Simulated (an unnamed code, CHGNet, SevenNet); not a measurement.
## Ni3Sn4 (C2/m, No. 12; start mp-20174): properties by level of theory

```
level (code)              equilibrium volume per atom (Å³/atom)  enthalpy of formation (eV/atom)
------------------------  -------------------------------------  -------------------------------
CHGNet 0.3.0 (CHGNet)                                     18.24                           -0.286
CHGNet-r²SCAN (CHGNet)                                    17.86                           -0.225
SevenNet-l3i5 (SevenNet)                                  18.23                           -0.262
LDA (unnamed code)                                              16.97                           -0.285
PBE (unnamed code)                                              18.36                           -0.241
PBEsol (unnamed code)                                           17.48                           -0.274
```

Caveats: CHGNet 0.3.0 was trained on energies with corrections fitted to measured formation enthalpies, but that scheme has no correction for Ni–Sn intermetallics or for the elements Ni and Sn; the relaxation could not lower the start's symmetry, so the cell can be a saddle point above a distorted one (CHGNet 0.3.0, CHGNet-r²SCAN, SevenNet-l3i5, LDA, PBE, PBEsol). The unnamed code's density-functional and Hartree–Fock values are scalar-relativistic unless marked +SOC, with PAW data made under PBE.

The crystal itself was run without spin with LDA, PBE, PBEsol.

Computed values are for the static lattice.

A start named mp-… is a Materials Project structure, which can be a computed phase never made.

The unnamed code is a program for electronic structure.
